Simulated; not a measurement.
**Zr, response to strain**

The parent structure is Zr in the hcp (Mg type) structure (space group P6_3/mmc, No. 194; a = 3.1825 Å, c = 5.1235 Å; relaxed with 0.1 eV smearing).

Strains are applied to the cell and any free atomic positions relax.

Level of theory: PBEsol, no spin-orbit coupling.

Candidates:
(a) isotropic strain −2.50 %
(b) isotropic strain −3.00 %
(c) isotropic strain −1.00 %
(d) isotropic strain +2.00 %
(e) isotropic strain −1.50 %

Notes on the quantities. energy relative to the base: free energy F.

Task: Order them by energy relative to the base, highest first.

Result: (b) isotropic strain −3.00 % (+60 meV/atom), (a) isotropic strain −2.50 % (+41 meV/atom), (d) isotropic strain +2.00 % (+24 meV/atom), (e) isotropic strain −1.50 % (+15 meV/atom), (c) isotropic strain −1.00 % (+6.4 meV/atom)

Whether these cells are dynamically stable was not tested. All final runs are without spin polarisation.
